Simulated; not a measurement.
Data:

End structure of the (111) surface of silicon, H on every dangling bond (bottom of the slab: built like the top, H on every dangling bond, free):

```xyz
40
Lattice="7.7357 0.0000 0.0000 -3.8679 6.6994 0.0000 0.0000 0.0000 29.5000" Properties=species:S:1:pos:R:3 pbc="T T T"
Si     3.8679     0.0000     9.6490
Si     1.9339     3.3497     9.6490
Si     0.0000     0.0000     9.6490
Si    -1.9339     3.3497     9.6490
Si    -1.9339     5.5828    10.4107
Si     0.0000     2.2331    10.4107
Si     1.9339     5.5828    10.4107
Si     3.8679     2.2331    10.4107
Si     1.9339     5.5828    12.7757
Si     3.8679     2.2331    12.7757
Si    -1.9339     5.5828    12.7757
Si     0.0000     2.2331    12.7757
Si     0.0000     4.4662    13.5657
Si     1.9339     1.1166    13.5657
Si     3.8679     4.4662    13.5657
Si     5.8018     1.1166    13.5657
Si     3.8679     4.4662    15.9343
Si     5.8018     1.1166    15.9343
Si     0.0000     4.4662    15.9343
Si     1.9339     1.1166    15.9343
Si     1.9339     3.3497    16.7243
Si     3.8679     0.0000    16.7243
Si    -1.9339     3.3497    16.7243
Si     0.0000     0.0000    16.7243
Si    -1.9339     3.3497    19.0893
Si     0.0000     0.0000    19.0893
Si     1.9339     3.3497    19.0893
Si     3.8679     0.0000    19.0893
Si     3.8679     2.2331    19.8511
Si     1.9339     5.5828    19.8511
Si     0.0000     2.2331    19.8511
Si    -1.9339     5.5828    19.8511
H      3.8679     0.0000     8.1439
H      1.9339     3.3497     8.1439
H      0.0000     0.0000     8.1439
H     -1.9339     3.3497     8.1439
H      3.8679     2.2331    21.3562
H      1.9339     5.5828    21.3562
H      0.0000     2.2331    21.3562
H     -1.9339     5.5828    21.3562
```

Set-up: 40 atoms, 13.2 Å thick at the start with caps and adatoms (thin: gaps and levels are the slab's own); mesh 3x3x1; 0.025 eV smearing; dipole correction on; single point; on the structure that PBE left under its start's symmetry; no spin, no spin-orbit, no U.

Problem. Estimate the highest filled level below the top vacuum level that HSE06, at the PBE geometry returns for this input.

Solution. 5.15 eV

Problem. What gap of the slab on its k-mesh does HSE06, at the PBE geometry give?

Solution. 1.60 eV
